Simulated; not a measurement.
Si (Fd-3m), PBEsol with spin-orbit coupling, rigid bands: band gap 0.45 eV, N_c = 2.94e19 cm⁻³ and N_v = 2.17e19 cm⁻³ at 300 K, conductivity masses of 0.283 mₑ (electrons) and 0.355 mₑ (holes). Take k_BT = 0.02585 eV.

**Question.** What built-in voltage has an abrupt junction with N_A = 1e16 and N_D = 1e18 cm⁻³, all dopants ionised?

**Answer.** V_bi = E_g/e − (k_BT/e) ln(N_c N_v/(N_A N_D)) = 0.45 − 0.02585 × 11.06 = 0.16 V. It follows the computed gap one for one.

**Question.** Find the intrinsic carrier density and the intrinsic Fermi level.

**Answer.** n_i = √(N_c N_v) exp(−E_g/2k_BT) = 2.53e19 × exp(−8.70) = 4.2e15 cm⁻³. The level lies (k_BT/2) ln(N_v/N_c) = -4 meV from mid-gap (positive towards the conduction band). Each 0.1 eV added to the gap lowers n_i by a factor of 6.9.

**Question.** A film of it is 8 nm thick. Estimate the confinement energies in an infinite well.

**Answer.** ħ²π²/(2m t²) = 0.376 eV·nm²/(m/mₑ × t²) gives 20.8 meV for electrons and 16.6 meV for holes, so the gap would widen to about 0.49 eV. Finite barriers and nonparabolic bands lower this, and with several valleys or bands the heaviest mass along the normal sets the lowest level, not this average.

PBEsol makes silicon's gap much too small, so real silicon has a far higher built-in voltage and an intrinsic density lower by orders of magnitude. Rigid, parabolic bands with the computed gap; masses take one relaxation time for all states.
